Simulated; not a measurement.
Start of a relaxation of (Si,Ge) alloy cell Ge5Si11 (diamond start), prepared with a machine-learned potential:

```
CELL_PARAMETERS angstrom
      0.00007     5.55902     5.55928
      5.55902     0.00007     5.55928
      5.55909     5.55909     0.00000
ATOMIC_POSITIONS crystal
  Si 0.00401 0.00401 0.99599
  Si 0.99921 0.99921 0.50079
  Si 0.00501 0.49579 0.99537
  Si 0.00501 0.49579 0.50383
  Si 0.49579 0.00501 0.99537
  Si 0.49579 0.00501 0.50383
  Si 0.49961 0.49961 0.00039
  Ge 0.49542 0.49542 0.50458
  Si 0.12513 0.12513 0.12415
  Si 0.12513 0.12513 0.62558
  Ge 0.12306 0.62609 0.12543
  Si 0.11766 0.62765 0.62735
  Ge 0.62609 0.12306 0.12543
  Si 0.62765 0.11766 0.62735
  Ge 0.62772 0.62772 0.11868
  Ge 0.62772 0.62772 0.62587
```

Calculation: PBE (plane waves to 420 eV, PAW). No spin–orbit coupling. Its k-point mesh 4×4×4, Fermi–Dirac width 0.01 eV.

Held fixed: nothing of the cell; free forces relaxed under 0.03 eV/Å.

Question: What does it relax into, and how much energy is released?

Answer: The energy falls by 0.019 eV, and the end has space group Imm2, which the start had and the run cannot lower.

```
CELL_PARAMETERS angstrom
     -0.00071     5.54973     5.55007
      5.54973    -0.00071     5.55007
      5.54903     5.54903     0.00000
ATOMIC_POSITIONS crystal
  Si 0.00318 0.00318 0.99682
  Si 0.99987 0.99987 0.50013
  Si 0.00320 0.49683 0.99675
  Si 0.00320 0.49683 0.50322
  Si 0.49683 0.00320 0.99675
  Si 0.49683 0.00320 0.50322
  Si 0.49996 0.49996 0.00004
  Ge 0.49671 0.49671 0.50329
  Si 0.12502 0.12502 0.12464
  Si 0.12502 0.12502 0.62533
  Ge 0.12502 0.62516 0.12491
  Si 0.12027 0.62647 0.62663
  Ge 0.62516 0.12502 0.12491
  Si 0.62647 0.12027 0.62663
  Ge 0.62663 0.62663 0.12011
  Ge 0.62663 0.62663 0.62663
```
